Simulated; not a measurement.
As on the N site (As_N) in wurtzite GaN: one set of geometries, relaxed with PBE, evaluated (PAW, plane waves to 420 eV, 500 eV under r2SCAN) with PBE, r2SCAN.

Set-up: 96-site cell; 2×2×2 shifted k-points; start: the N site; not converged in cell size; flagged in the runs: a host whose relaxation on this sampling wasn't shown to rest, a strain field that reaches the edge of the cell.

```json
[
 {"quantity": "host gap (eV)", "PBE": "1.71", "r2SCAN": "2.12"},
 {"quantity": "ε(+1/0) above the VBM (eV)", "PBE": "not bound", "r2SCAN": "not settled"},
 {"quantity": "carrier at charge +1", "PBE": "hole in a host band", "r2SCAN": "not settled"},
 {"quantity": "neutral formation energy against rhombohedral As, N2 molecule in a box (eV)", "PBE": "3.00", "r2SCAN": "2.76"}
]
```

PBE narrows the gap by 0.41 eV against r2SCAN, the highest level run.

"Not bound" means that the carrier spreads over host band states in this cell; a shallow level, bound over tens of ångströms, can't be resolved here.

The program is a quantum-chemistry and plane-wave code.
